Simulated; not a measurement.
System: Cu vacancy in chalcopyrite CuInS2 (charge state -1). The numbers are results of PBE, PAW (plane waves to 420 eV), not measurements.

Settings: 64 host sites, the relaxed PBE lattice, one k-point at (0.250, 0.250, 0.250), smearing 0.05 eV, spin-restricted, no image-charge correction. Energies are static. PBE gaps are too small, and in this host the defect's levels may merge with the bands. The charge state is imposed; whether it is stable for some Fermi level was not computed. Forms of the defect that were not tried may lie lower.

Barriers: single points on a 2×2×2 k-point mesh shifted by half a step at the bands' geometries.

The step: a nearby Cu atom hops onto the vacant site. Atoms about the jump, Cartesian Å from the middle of the jump, before and after:

```csv
atom,x0,y0,z0,x1,y1,z1
Cu1,1.39,0.00,-1.39,-1.39,0.00,1.39
S2,0.01,-1.20,0.00,0.00,-1.20,0.00
S3,0.15,1.43,-2.80,0.16,1.43,-2.80
S4,-2.80,1.26,-0.01,-2.80,1.25,-0.01
In5,-1.43,2.80,-1.37,-1.37,2.80,-1.43
S6,2.77,1.26,-0.01,2.75,1.24,-0.03
S7,-0.19,1.39,2.78,-0.17,1.42,2.79
In8,1.36,2.79,1.44,1.42,2.79,1.38
In9,-1.37,-2.73,-1.37,-1.37,-2.73,-1.37
In10,-1.39,0.03,-4.20,-1.37,0.06,-4.18
Cu11,-4.16,0.06,-1.40,-4.19,0.03,-1.41
S12,-2.96,-1.38,-2.81,-2.95,-1.38,-2.82
S13,0.00,4.37,0.00,-0.01,4.37,0.00
```

Where do these atoms stand at the saddle point, and how high is it?


```tsv
atom	x	y	z
Cu1	-0.49	0.58	-0.58
S2	0.16	-1.47	-0.13
S3	0.05	1.49	-2.69
S4	-2.72	1.32	-0.13
In5	-1.48	3.09	-1.44
S6	2.74	1.24	0.00
S7	-0.17	1.39	2.76
In8	1.39	2.79	1.41
In9	-1.40	-2.86	-1.40
In10	-1.40	0.04	-4.16
Cu11	-4.16	0.04	-1.42
S12	-2.95	-1.42	-2.80
S13	0.02	4.45	0.04
```
It lies 1.13 eV above the start and 1.13 eV above the end. The program found a first-order saddle point.
